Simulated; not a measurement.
**Effective masses and thermopower of InP under load (space group P6_3mc)**

Input:

```xyz
4
Lattice="4.1284 0.0000 0.0000 -2.0642 3.5753 0.0000 0.0000 0.0000 6.7782" Properties=species:S:1:pos:R:3 pbc="T T T"
In     0.0000     2.3835     0.0018
In     2.0642     1.1918     3.3909
P      0.0000     2.3835     2.5400
P      2.0642     1.1918     5.9291
```

Method: r2SCAN with spin-orbit coupling, rigid bands (plane waves, PAW). Condition of this run: hydrostatic pressure of 1 GPa (compression positive) (the target of the relaxation). Cell: cell and atoms relaxed with PBEsol, then loaded as said.

```json
{
 "band_gap": "1.25 eV",
 "electron conductivity mass (300 K, dilute)": "0.108 (x), 0.108 (y), 0.088 (z) mₑ",
 "hole conductivity mass (300 K, dilute)": "0.67 (x), 0.67 (y), 1.03 (z) mₑ",
 "effective density of states N_c (300 K)": "7.5e17 cm⁻³",
 "effective density of states N_v (300 K)": "1.5e19 cm⁻³",
 "density_of_states_mass_electrons": "0.096 mₑ",
 "density_of_states_mass_holes": "0.72 mₑ",
 "Seebeck coefficient, n-type 1e19 cm⁻³, 300 K": "-65 μV/K",
 "Seebeck coefficient, p-type 1e19 cm⁻³, 300 K": "296 μV/K",
 "best p-type power factor at 300 K for τ = 10 fs (best axis; densities from 1e16 to 1e21 cm⁻³ tried, whether or not they can be reached)": "7.3 μW/(cm·K²) at 3e20 cm⁻³"
}
```

Rigid bands; masses and Seebeck coefficients take one relaxation time τ for all states and one kind of carrier; polarons and phonon drag are left out. Geometry: cell and atoms relaxed with PBEsol.

InP under load (space group P6_3mc) is not the form stable at room temperature and pressure; it is a metastable, high-pressure, high- or low-temperature or hypothetical form.
